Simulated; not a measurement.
## OH on the (110) surface of silicon (H on every dangling bond; a constructed slab, bottom: 2 Si), one in a cell of 42 Å², started at the site 'bridge H-H (span 3.9 Å)'

Calculation: PBE (plane waves to 420 eV, PAW).

Slab: 34 atoms, 12.1 Å thick at the start with caps and adatoms under the adsorbate (thin: gaps and levels are the slab's own); k 3x4x1, smearing 0.01 eV, dipole-corrected; 16 atoms held, the rest relaxed; no symmetry held; spin-polarised, no spin-orbit, no U, no dispersion correction. With the OH added, the cell holds an odd number of electrons, and its bands overlap on this mesh, so it has no gap. The starting moment vanished. At the end it is bonded to Si. In PBE this state lies 0.25 eV over the lowest of the starts that converged ('hollow H-H-H #2', where the adsorbate broke or entered a bond of the host).

```json
{
  "energy of the end state, in which the adsorbate rearranged the host, against H2O(g) − ½ H2(g)": "110 kJ/mol",
  "work_function_of_the_top_face": "4.70 eV",
  "change_of_the_step_from_the_bottom_to_the_top_vacuum_level_against_the_clean_slab": "-0.027 eV",
  "energy_released_by_relaxation": "1.64 eV",
  "height of the binding atom over the mean of the host atoms within 0.3 Å of the top one": "0.420 Å",
  "largest_move_of_a_host_atom": "1.46 Å",
  "caution": "the host itself rearranges in this cell, so the energy holds part of a reconstruction",
  "note": "in the relaxation the adsorbate left its starting site by 1.2 Å",
  "cost": "around 40 core-minutes (rough)"
}
```

A negative adsorption energy means that the adsorbate is more stable on the surface than in its reference.
